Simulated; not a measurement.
The parent structure is Ge in the diamond structure (space group Fd-3m, No. 227; a = 5.673 Å).

Calculations: r2SCAN (PAW, no spin-orbit coupling), earlier PAW set.

Before the change:

Valley order: Γ 0.37 eV; L along ⟨111⟩ 0.44 eV; a point along ⟨100⟩, about 0.9 Å⁻¹ from Γ 0.79 eV
Lattice parameter a: 10.720 bohr
Width of the top valence band: 4.01 eV

Now apply this change: a hydrostatic pressure of 45 GPa.

Q: What happens to the valley order, lattice parameter a and width of the top valence band?

A: The valley order (the lowest conduction-band minima on the path, energy above the VBM, named in the base's zone) changes from Γ 0.37 eV; L along ⟨111⟩ 0.44 eV; a point along ⟨100⟩, about 0.9 Å⁻¹ from Γ 0.79 eV to a point along ⟨100⟩, about 0.9 Å⁻¹ from Γ 0.22 eV; L along ⟨111⟩ 1.61 eV; the lattice parameter a drops by 1.048 bohr (10.720 bohr → 9.672 bohr); the width of the top valence band goes up by 1.815 eV, from 4.01 eV to 5.83 eV.

The levels and masses belong to the bands next to the band gap. Load acts through the strain it causes; cell and atoms are relaxed under it. Stability against distortions was not tested. Measured, Ge leaves this structure (for the β-tin structure) near 10.6 GPa (room temperature; as listed in arXiv:1906.07825).
